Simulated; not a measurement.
Start of a relaxation of bcc V (1 1 0) on rock-salt MgO (1 1 0) (film strained to the substrate, started from cuts of the bulks and a machine-learned relaxation; slabs Mg10O10 and V10, which can lie off the formulas), prepared with a machine-learned potential:…

```xyz
30
Lattice="3.0078 0.0000 0.0743 3.0078 4.2536 0.1154 0.1709 1.6813 27.1595" Properties=species:S:1:pos:R:3 pbc="T T T"
Mg     4.1538     4.3672     2.8635
Mg     2.6970     2.2600     1.3664
Mg     4.0350     4.3282     5.9135
Mg     2.5862     2.2193     4.3669
Mg     3.9340     4.2983     8.9409
Mg     2.4766     2.1851     7.3758
Mg     3.8718     4.2769    11.9423
Mg     2.3939     2.1604    10.4008
Mg     3.8302     4.2536    14.9319
Mg     2.3504     2.1386    13.4445
O      5.6978     4.3895     1.5430
O      4.1448     2.2407     2.9181
O      5.5885     4.3459     4.4919
O      4.0332     2.2014     5.9148
O      5.4840     4.3124     7.4753
O      3.9349     2.1722     8.9137
O      5.4021     4.2873    10.4741
O      3.8689     2.1502    11.8956
O      5.3540     4.2660    13.4661
O      0.8186     2.1272    14.7594
V      3.8417     2.1036    17.4254
V      5.3393     4.2283    17.6694
V      3.7366     4.1947    19.6839
V      2.2339     2.0702    19.5680
V      3.5777     2.0256    21.7291
V      5.0855     4.1521    21.8014
V      3.3178     4.1036    23.8172
V      1.8202     1.9755    23.8007
V     -0.0111     1.9260    25.9278
V      1.4926     4.0606    25.7623
```

All values below come from PBE (plane waves to 420 eV, PAW). Spin–orbit coupling is left out; the runs are not spin-polarised. Its k-point mesh 13×7×1, Fermi–Dirac width 0.05 eV.

Held fixed: cell quantities a, b, gamma; free forces relaxed under 0.04 eV/Å.

What does it relax into, and how much energy is released?

The energy falls by 1.885 eV, and the end has space group P1.

```xyz
30
Lattice="3.0067 -0.0004 0.1083 3.0063 4.2531 0.1634 0.4948 1.7772 26.4607" Properties=species:S:1:pos:R:3 pbc="T T T"
Mg     4.3227     4.4289     2.7492
Mg     2.8704     2.3206     1.2404
Mg     4.2138     4.3891     5.7757
Mg     2.7640     2.2819     4.2062
Mg     4.1082     4.3498     8.7852
Mg     2.6573     2.2428     7.2056
Mg     4.0052     4.3105    11.7847
Mg     2.5530     2.2034    10.2151
Mg     3.9011     4.2717    14.7502
Mg     2.4488     2.1638    13.2418
O      5.8769     4.4471     1.3911
O      4.3215     2.3017     2.7466
O      5.7706     4.4089     4.3309
O      4.2138     2.2625     5.7538
O      5.6641     4.3694     7.3380
O      4.1086     2.2231     8.7608
O      5.5600     4.3299    10.3451
O      4.0046     2.1836    11.7680
O      5.4556     4.2904    13.3523
O      0.8951     2.1454    14.5996
V      3.8302     2.1194    16.6581
V      5.3092     4.2379    17.3651
V      3.7274     4.2113    19.1726
V      2.2314     2.0870    18.9799
V      3.6350     2.0576    21.1987
V      5.1375     4.1853    21.2801
V      3.5409     4.1578    23.2783
V      2.0315     2.0299    23.3095
V      0.4318     1.9958    25.6299
V      1.9571     4.1308    25.0849
```
